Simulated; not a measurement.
Starting geometry of a relaxation of a model of amorphous Hf18O36H, as a machine-learned potential (CHGNet) left it. It is a model cell: composition and starting density were chosen by hand, and all elements were melted together. Formal charges leave 1 electron over.

```xyz
55
Lattice="8.8963 0.0000 0.0000 0.0000 8.8963 0.0000 0.0000 0.0000 8.8963" Properties=species:S:1:pos:R:3 pbc="T T T"
Hf     2.9617     0.1332     4.6162
Hf     5.9432     3.3932     1.0594
Hf     8.5366     8.6049     4.3600
Hf     2.0084     5.9281     5.7460
Hf     3.8127     2.7828     6.7771
Hf     5.7730     1.8880     3.9586
Hf     5.9688     7.1259     5.3115
Hf     8.0247     5.4309     3.1754
Hf     4.6104     6.4478     8.3960
Hf     6.7015     1.1507     7.4878
Hf     1.4633     8.7222     7.5468
Hf     2.4678     4.1192     0.7566
Hf     1.6007     3.0123     4.0662
Hf     7.8946     5.7423     8.3910
Hf     4.1739     6.2154     2.7592
Hf     0.3614     3.1966     7.0577
Hf     1.2673     7.3192     1.4534
Hf     4.3114     0.4963     0.7006
O      6.2567     5.4208     0.7142
O      4.1801     4.2786     1.9545
O      2.3129     0.0680     0.5182
O      4.0451     4.5155     8.0341
O      7.1407     8.7653     5.9193
O      6.9984     1.4597     0.6824
O      1.0431     5.1463     3.9868
O      6.0451     6.2032     3.4493
O      0.1234     7.5351     8.6035
O      2.9058     7.0148     7.3502
O      7.3112     0.8810     3.3609
O      5.3612     8.5653     7.9972
O      5.7528     2.3327     6.0342
O      2.9608     0.8825     6.6178
O      2.8152     6.1110     0.9693
O      3.8946     6.2491     4.8887
O      3.5457     2.1743     4.4809
O      2.6260     7.6692     3.0453
O      6.2314     6.1943     7.1144
O      7.5885     3.6303     8.1719
O      0.2189     5.3827     1.2374
O      4.8166     7.5696     1.3521
O      8.6015     7.4495     2.6692
O      8.8296     1.1792     7.4461
O      2.3464     3.9105     5.8787
O      4.9124     2.1564     8.4688
O      7.9006     6.5938     4.9028
O      4.8566     1.7407     2.1464
O      6.8366     3.6113     2.8910
O      4.9654     8.7986     4.4319
O      8.8102     2.9232     5.1812
O      1.2435     0.9726     3.9171
O      1.3169     7.9283     5.5866
O      1.6005     3.0871     2.1178
O      0.5230     5.2794     7.1060
O      2.0556     2.8133     8.1777
H      7.3145     1.0581     1.5341
```

The numbers are results of PBE, scalar-relativistic without spin-orbit coupling (plane waves to 420 eV, PAW), not measurements. Sampling: the zone centre alone; Fermi-Dirac width 0.02 eV; collinear spin, started from a total moment of 1 μB (at the end a net moment of 1.0 μB). The cell may change its shape at fixed volume.

Cut-offs for bonds: Hf-Hf 3.34 Å, Hf-O 2.62 Å, Hf-H 2.27 Å, O-O 1.58 Å, O-H 1.16 Å, H-H 0.90 Å. Two cations that share two anions don't count as bonded, nor two that share one unless they lie closer than Hf-Hf 3.25 Å.

What does the relaxation do?

The energy falls by 41 meV/atom in 34 steps, and the largest force component goes from 0.63 to 0.021 eV/Å. Self-consistency was reached. Stress components of up to 1.2 GPa stay. Mean coordination at one set of cut-offs (metal atoms count anions alone where O, N, F or Cl are present): Hf 6.06 to 6.39, O 3.06 to 3.22, H 1.00 to 1.00. A later run seeded with moments kept them.

Which 6 atoms move most, and how (Å, apart from the cell's own change and a common shift)?


```csv
atom,dx,dy,dz
O34,-0.96,0.38,-0.75
O36,0.71,0.70,-0.56
O19,0.72,-0.16,0.75
O49,0.19,-0.73,0.07
O39,0.54,-0.07,-0.38
O25,-0.42,-0.47,0.02
```
